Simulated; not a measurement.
**Co: response to strain**

Take Co in the hcp (Mg type) structure (space group P6_3/mmc, No. 194; ferromagnetic; relaxed with 0.1 eV smearing) as the base.

```xyz
2
Lattice="2.4563 0.0000 0.0000 -1.2281 2.1272 0.0000 0.0000 0.0000 3.9721" Properties=species:S:1:pos:R:3 pbc="T T T"
Co     1.2281     0.7091     0.9930
Co     0.0000     1.4181     2.9791
```

Cartesian axes are those of the cell as printed.

Strains are applied to the cell and any free atomic positions relax.

The values are results of PBEsol (PAW, without spin-orbit coupling), not measurements.

Notes on the quantities. pressure: mean of the normal stresses, compression positive.

| variant | space group | volume per atom | pressure |
|---|---|---|---|
| base | P6_3/mmc (No. 194) | 10.38 Å³ | 0.0 GPa |
| isotropic strain −1.23 % | P6_3/mmc (No. 194) | 10.00 Å³ | 9.8 GPa |
| uniaxial strain ε_yy = −0.65 % | Cmcm (No. 63) | 10.31 Å³ | 1.6 GPa |
| uniaxial strain ε_yy = +5.80 % | Cmcm (No. 63) | 10.98 Å³ | -11.5 GPa |
| tensor shear ε_yz = +3.81 % | C2/m (No. 12) | 10.36 Å³ | … |
| tensor shear ε_yz = −0.37 % | C2/m (No. 12) | 10.38 Å³ | 0.0 GPa |

### Question
Complete the table.

### Answer

- tensor shear ε_yz = +3.81 %, pressure: 1.1 GPa

The magnetic state is the one reached from the starting moments; the real material's order can differ, and small cells can't hold many antiferromagnetic ones. No phonon test of stability was made. The base started in P-3m1 and relaxed to P6_3/mmc at this level.
